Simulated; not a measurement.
Structure of amorphous Hf₁₈O₃₉Y₂ (periodic cell): The frame is taken from the quench, at a set temperature of 300 K (mean kinetic temperature of the stretch 304 K), run with the CHGNet potential and a short-range wall. O atoms were pushed apart under 1.9 Å during the dynamics, to hinder bonds among them. The volume is set by the preparation, not predicted. It is a model cell: composition and starting density were chosen by hand, and all elements were melted together. The stretch lasted under a few ps.

```yaml
crystal:
  lattice:
    - [9.17614, 0.00000, 0.00000]
    - [0.00000, 9.17614, 0.00000]
    - [0.00000, 0.00000, 9.17614]
  atoms:
    - { symbol: Hf, position: [0.76712, 0.91621, 0.03668] }
    - { symbol: Hf, position: [0.60789, 0.45930, 0.29001] }
    - { symbol: Hf, position: [0.88653, 0.04408, 0.33658] }
    - { symbol: Hf, position: [0.53102, 0.87012, 0.38948] }
    - { symbol: Hf, position: [0.29444, 0.37530, 0.10070] }
    - { symbol: Hf, position: [0.76901, 0.36386, 0.64484] }
    - { symbol: Hf, position: [0.44342, 0.61771, 0.60629] }
    - { symbol: Hf, position: [0.89476, 0.26908, 0.04903] }
    - { symbol: Hf, position: [0.93942, 0.61534, 0.14137] }
    - { symbol: Hf, position: [0.46638, 0.07013, 0.09051] }
    - { symbol: Hf, position: [0.57933, 0.01164, 0.72088] }
    - { symbol: Hf, position: [0.36583, 0.22956, 0.42486] }
    - { symbol: Hf, position: [0.49484, 0.71886, 0.00514] }
    - { symbol: Hf, position: [0.28521, 0.18699, 0.76589] }
    - { symbol: Hf, position: [0.94973, 0.05547, 0.70424] }
    - { symbol: Hf, position: [0.12442, 0.74023, 0.44671] }
    - { symbol: Hf, position: [0.03361, 0.37236, 0.44092] }
    - { symbol: Hf, position: [0.14302, 0.92105, 0.13612] }
    - { symbol: O, position: [0.70948, 0.17108, 0.70520] }
    - { symbol: O, position: [0.63943, 0.52326, 0.71105] }
    - { symbol: O, position: [0.06181, 0.42843, 0.06022] }
    - { symbol: O, position: [0.15449, 0.72231, 0.21134] }
    - { symbol: O, position: [0.33398, 0.88313, 0.04422] }
    - { symbol: O, position: [0.20550, 0.26899, 0.57579] }
    - { symbol: O, position: [0.01626, 0.70713, 0.95435] }
    - { symbol: O, position: [0.09792, 0.95756, 0.35382] }
    - { symbol: O, position: [0.14374, 0.04045, 0.79758] }
    - { symbol: O, position: [0.70706, 0.12947, 0.09025] }
    - { symbol: O, position: [0.73364, 0.69962, 0.98131] }
    - { symbol: O, position: [0.78092, 0.43830, 0.12623] }
    - { symbol: O, position: [0.48164, 0.28776, 0.20896] }
    - { symbol: O, position: [0.96556, 0.04082, 0.08029] }
    - { symbol: O, position: [0.20879, 0.37269, 0.31582] }
    - { symbol: O, position: [0.93694, 0.17000, 0.52526] }
    - { symbol: O, position: [0.57502, 0.86085, 0.16711] }
    - { symbol: O, position: [0.95158, 0.50068, 0.66087] }
    - { symbol: O, position: [0.56606, 0.92100, 0.92251] }
    - { symbol: O, position: [0.46037, 0.54227, 0.13781] }
    - { symbol: O, position: [0.25524, 0.15851, 0.08005] }
    - { symbol: O, position: [0.59767, 0.80967, 0.62329] }
    - { symbol: O, position: [0.91868, 0.24765, 0.83221] }
    - { symbol: O, position: [0.41853, 0.10236, 0.60771] }
    - { symbol: O, position: [0.39306, 0.65399, 0.81761] }
    - { symbol: O, position: [0.80616, 0.92792, 0.81272] }
    - { symbol: O, position: [0.59300, 0.65197, 0.38127] }
    - { symbol: O, position: [0.86684, 0.82721, 0.22322] }
    - { symbol: O, position: [0.40541, 0.04212, 0.32133] }
    - { symbol: O, position: [0.21568, 0.57793, 0.57622] }
    - { symbol: O, position: [0.48738, 0.40788, 0.48750] }
    - { symbol: O, position: [0.28522, 0.38242, 0.87150] }
    - { symbol: O, position: [0.69587, 0.01369, 0.43633] }
    - { symbol: O, position: [0.46408, 0.15246, 0.88644] }
    - { symbol: O, position: [0.98079, 0.83438, 0.59037] }
    - { symbol: O, position: [0.95628, 0.24874, 0.26844] }
    - { symbol: O, position: [0.34747, 0.79485, 0.49227] }
    - { symbol: O, position: [0.77009, 0.37664, 0.43297] }
    - { symbol: O, position: [0.98282, 0.58038, 0.36876] }
    - { symbol: Y, position: [0.81368, 0.70707, 0.72654] }
    - { symbol: Y, position: [0.14346, 0.55495, 0.81691] }
```

Computed with PBE, scalar-relativistic without spin-orbit coupling (plane waves to 420 eV, PAW). Sampling: the zone centre alone; Fermi-Dirac width 0.02 eV; no spin polarisation.

Task: What static pressure (without the ions' kinetic part) does the frame have on this sampling and cutoff?

Result: 25.1 kbar

Task: Which atoms bear the largest forces, and how large is the r.m.s. force component?

Result: O33 (2.09 eV/Å along [0.88, -0.24, -0.41]), O38 (2.03 eV/Å along [-0.60, 0.42, -0.68]), Hf2 (1.78 eV/Å along [0.81, -0.36, 0.46]), O35 (1.75 eV/Å along [0.16, 0.35, 0.92]), O30 (1.70 eV/Å along [-0.37, 0.84, 0.40]), Hf12 (1.55 eV/Å along [-0.09, 0.99, 0.09]), Hf15 (1.52 eV/Å along [0.16, -0.21, 0.96]), Hf14 (1.49 eV/Å along [0.18, 0.74, 0.65]). The r.m.s. component is 0.62 eV/Å.
